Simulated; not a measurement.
A. Mo in the bcc (W type) structure
B. fcc (Cu type) Sr
C. GaN (zinc blende, F-43m)
D. Ru in the hcp (Mg type) structure

Q: Rank these crystals by Grüneisen parameter at 300 K, lowest first, as quasi-harmonic approximation on DFT at the PBEsol level gives it.

A: C (0.86), B (1.28), A (1.69), D (2.09)

 Spin-orbit coupling is not included. The runs of Mo (PBEsol), Sr (PBEsol) noted for some cells that some bands missed the eigensolver's tolerance; how far this moves their values was not measured.

No phase change or melting is allowed for: the numbers belong to this structure as given.

The PAW data sets were generated under PBE and serve the other functionals too.
